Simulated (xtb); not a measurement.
xtb 6.7.1, GFN2-xTB: Ti(hfac)2(k2OAc), charge 0, multiplicity 2, 36 atoms. The geometry is a generated start, not checked to be a minimum at this level.

* **method**: GFN2-xTB
* **--acc**: 1 (default)
* **--etemp (K)**: 300 (default)
* **detailed input (--input)**: none: ANC optimiser, Lindh (1995) Hessian, microcycle=20, maxdispl=1.0, hlow=0.01 (default)
* **basis functions**: 135
* **valence electrons**: 177

Charge 0 and multiplicity 2 are set for this test and not shown to be the ground state. GFN-xTB has no spin term: --uhf 1 sets the occupations alone.

The structure is relaxed from this start with --opt LEVEL for the levels crude, sloppy, loose, lax, normal, tight, vtight, extreme, once each. Up to the end of the extreme run atoms move by at most 1.2 Å along an axis.

Which level is enough to come within 5 meV of the tightest end point?

normal: 40 cycles against 65, ending 0.75 meV above.

```tsv
level	cycles	energy above the extreme run (meV)	gradient norm (eV/Å)
crude	1	48	0.12
sloppy	1	48	0.12
loose	1	48	0.12
lax	1	48	0.12
normal	40	0.75	0.033
tight	52	0.16	0.0097
vtight	64	under 0.01	0.0030
extreme	65	—	0.0019
```
